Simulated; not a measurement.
**Element substitutions in BP**

Take BP in the zinc blende structure (space group F-43m, No. 216; a = 4.520 Å) as the base.

Each row replaces one element on all its sites; cell and atoms are relaxed.

Levels (PAW): PBEsol (420 eV, no spin-orbit coupling); r2SCAN (500 eV, spin-orbit coupling left out).

Pressures by level, all at the geometries relaxed with PBEsol:

```csv
case,PBEsol,r2SCAN
base,0.0 GPa,1.9 GPa
B → Li,0.0 GPa,[?]
P → Au,0.0 GPa,[?]
```

Task: What belongs in the blanks?

Result: 
- B → Li, r2SCAN: 1.2 GPa
- P → Au, r2SCAN: 3.1 GPa

Single points use the geometry relaxed with PBEsol. Their cutoffs differ, which shifts pressures a little. No phonon test of stability was made. As relaxed here, LiP and AuB are hypothetical phases, not in the database extracts checked. The final runs are not spin-polarised.
